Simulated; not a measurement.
# Point-defect migration in wurtzite ZnO

Some mobile defects of wurtzite ZnO. These are PBE, PAW (plane waves to 420 eV) values and carry that method's errors.

Barriers are those of the lowest checked hop between equivalent sites, from the lowest site run (climbing-image NEB, static, fixed cells, no finite-size terms; the supercell is 3×3×2 unit cells, and the 2×2×2 after its number of sites is the k-point mesh, on which energies are single points at the band's geometries). One hop need not carry long-range diffusion, and untried routes could be lower. Saddle orders were checked for a part of the study's bands only and are not shown. Vacancies start on their lattice site; split forms were not set up. Charge states are imposed.

```json
[
 {"Defect": "interstitial Mg, charge +2", "Route": "Mg moves farthest", "Hop (Å)": "2.64", "Direction in the unit cell": "(0.00, 0.00, 0.50)", "Neighbours at the saddle": "3 O at 1.91 Å", "Cell": "72 sites, 2×2×2 shifted along c"},
 {"Defect": "interstitial Al, charge +3", "Route": "Al moves farthest", "Hop (Å)": "1.06", "Direction in the unit cell": "(-0.32, 0.00, 0.00)", "Neighbours at the saddle": "O at 1.79, O at 1.95, O at 1.96, O at 1.97, O at 2.01 Å", "Cell": "72 sites, 2×2×2 shifted along c"},
 {"Defect": "Zn vacancy, charge -2", "Route": "a nearby Zn jumps into the vacancy", "Hop (Å)": "3.16", "Direction in the unit cell": "(-0.65, -0.33, 0.49)", "Neighbours at the saddle": "O at 1.80, O at 1.88 Å", "Cell": "72 sites, 2×2×2 shifted along c"},
 {"Defect": "O vacancy, charge +2", "Route": "a nearby O jumps into the vacancy", "Hop (Å)": "3.27", "Direction in the unit cell": "(-0.99, -1.00, 0.00)", "Neighbours at the saddle": "Zn at 1.89, 2 Zn at 2.22 Å", "Cell": "72 sites, 2×2×2 shifted along c"},
 {"Defect": "interstitial F, charge -1", "Route": "F moves farthest", "Hop (Å)": "3.28", "Direction in the unit cell": "(-1.00, 0.00, 0.00)", "Neighbours at the saddle": "O at 2.36, O at 2.46; Zn at 1.90, Zn at 2.03 Å", "Cell": "72 sites, 2×2×2 shifted along c"}
]
```

Q: Order these hops by barrier, lowest first, with values.

A: interstitial Al, charge +3: 0.22 eV; interstitial F, charge -1: 0.64 eV; Zn vacancy, charge -2: 0.88 eV; interstitial Mg, charge +2: 1.16 eV; O vacancy, charge +2: 1.33 eV. Gaps under about 0.1 eV are within the calculation's error.
